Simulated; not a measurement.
**AlAs: carrier doping**

Start from AlAs in the zinc blende structure (space group F-43m, No. 216; a = 5.728 Å).

Carriers are added at fixed cell with a uniform background; the Fermi–Dirac width is that of 300 K.

Levels (PAW): PBE (420 eV, no SOC); r2SCAN (500 eV, without spin-orbit coupling).

The base cell above is that of PBE; each level relaxes its own structures.

Notes on the quantities. Fermi level from band edge: Fermi level relative to the doped band's edge (positive inside the band; to 0.05 eV).

```json
[
 {"case": "electrons 7.0×10^20 cm⁻³", "Fermi level from band edge, PBE": "+0.30 eV", "Fermi level from band edge, r2SCAN": "+0.35 eV"},
 {"case": "electrons 2.0×10^21 cm⁻³", "Fermi level from band edge, PBE": "+0.55 eV", "Fermi level from band edge, r2SCAN": "+0.60 eV"},
 {"case": "electrons 5.0×10^21 cm⁻³", "Fermi level from band edge, PBE": "+0.85 eV", "Fermi level from band edge, r2SCAN": "+0.95 eV"},
 {"case": "electrons 7.0×10^21 cm⁻³", "Fermi level from band edge, PBE": "+1.00 eV", "Fermi level from band edge, r2SCAN": "+1.10 eV"},
 {"case": "holes 7.0×10^20 cm⁻³", "Fermi level from band edge, PBE": "+0.15 eV", "Fermi level from band edge, r2SCAN": "+0.15 eV"},
 {"case": "holes 2.0×10^21 cm⁻³", "Fermi level from band edge, PBE": "+0.30 eV", "Fermi level from band edge, r2SCAN": "+0.30 eV"},
 {"case": "holes 5.0×10^21 cm⁻³", "Fermi level from band edge, PBE": "+0.50 eV", "Fermi level from band edge, r2SCAN": "+0.50 eV"},
 {"case": "holes 7.0×10^21 cm⁻³", "Fermi level from band edge, PBE": "+0.60 eV", "Fermi level from band edge, r2SCAN": "+0.60 eV"}
]
```

The two levels differ by at most about 0.10 eV. Near ties aside, they put the cases in the same order.

Charged cell with a jellium background: band edges are those of the host's band count, energies are not comparable with the neutral cell, and many-body gap narrowing is missing. No phonon test of stability was made.
